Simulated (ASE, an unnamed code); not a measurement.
One thermal frame of Li3OCl (antiperovskite; a metastable compound), cell Li24Cl8O8, begun in the crystal structure [in the CHGNet run: it stayed crystalline; mean temperature 492 K (target 500 K); density 1.89 g/cm³, volume +6 % from the start crystal's], 500 K, computed in the unnamed code (plane waves, PAW) at several levels on the same positions and k-sampling (Γ only); no spin polarisation or spin-orbit coupling.

Warnings of the HSE06 run: stress exchange threshold loose, stress scf threshold loose. 

The frame comes from MD with CHGNet (ASE). The base level is PBE (cutoff 420 eV), whose static pressure on this k-sampling is -1.2 GPa. On the run's last frame a denser k-mesh moved the forces by 0.027 eV/Å rms, the static pressure by -0.60 GPa and the free energy by -21 meV/atom, which is about how far such values are converged. CHGNet's forces on these frames are only 0.84 times the DFT ones, so the atoms are displaced more than DFT's own dynamics would at this temperature. That check is the base level's; hybrids converge more slowly with the size of the cell. Differences between levels on one k-sampling err less than the absolute values. Cutoffs of the other levels: 500 eV for r2SCAN, the files' default (420 eV for most) otherwise. Volume per atom 12.70 Å³.

```
level   static pressure less the base's (GPa)  rms force change from the base (eV/Å)  gap at the supercell's Γ (eV)                                    cost
------  -------------------------------------  -------------------------------------  -----------------------------  --------------------------------------
PBE                                         0                                      0                    (not given)                                  (base)
r2SCAN                                      ?                                   0.02                              ?  about 28 core-seconds (a rough figure)
HSE06                                       ?                                      ?                              ?                 roughly 50 core-seconds
```

### Question
What belongs in the gaps?

### Answer

- r2SCAN, static pressure less the base's (GPa): -1.4
- r2SCAN, gap at the supercell's Γ (eV): 4.45
- HSE06, static pressure less the base's (GPa): -1.5
- HSE06, rms force change from the base (eV/Å): 0.03
- HSE06, gap at the supercell's Γ (eV): 5.27

The unnamed code is an electronic-structure program.
